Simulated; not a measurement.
Adsorption energy and surface dipole of one O on a slab of composition ZrC (8 atoms a cell), built from the crystal ZrC of space group 225, at the in-plane lattice given, started with O 1.9 Å from Zr, worked from the runs' numbers; total energies count from the potentials' own zero.

End structure:

```xyz
9
Lattice="3.3325 0.0000 0.0000 -3.3325 3.3325 0.0000 0.0000 0.0000 26.0000" Properties=species:S:1:pos:R:3 pbc="T T T"
C      0.0000     0.0000     8.0000
C     -1.6663     1.6663    10.3564
C     -0.0068     0.0002    12.7050
C     -1.7108     1.6647    14.9446
Zr     0.0000     0.0000    10.3564
Zr    -1.6663     1.6663     8.0000
Zr    -0.0609    -0.0001    14.9977
Zr    -1.6693     1.6655    12.6886
O     -1.0429     1.6679    16.1812
```

Level of theory: PBE (plane waves to 420 eV, PAW).

Model: 9-atom slab, 12x9x1 mesh, Fermi-Dirac 0.1 eV, dipole correction, 4 atoms held, the rest relaxed; no symmetry held; no spin, no spin-orbit, no U, no dispersion correction. At the end it is bonded to C + Zr. In PBE it is, or lies within 0.03 eV of, the lowest of the starts that converged.

```csv
quantity,value
slab with the adsorbate,-18311.433 eV
"clean slab, same cell and mesh",-17743.679 eV
"reference, ½ O2(g)",-564.968 eV
area of the cell,11.11 Å²
change of the step from the bottom to the top vacuum level,0.473 eV
```

Question: What is the adsorption energy against this reference?

Answer: E(slab + adsorbate) − E(slab) − E(reference) = -2.79 eV, so in this state the adsorbate is more stable than in the reference, at a coverage of 9.00 a nm².

Question: What dipole does adsorption add to the slab along the outward normal (Helmholtz relation, ε₀ = 0.005526 e/(V·Å))?

Answer: p = −ε₀·A·ΔV = -0.029 e·Å = -0.14 D; its negative end points to the vacuum, which raises the vacuum level.
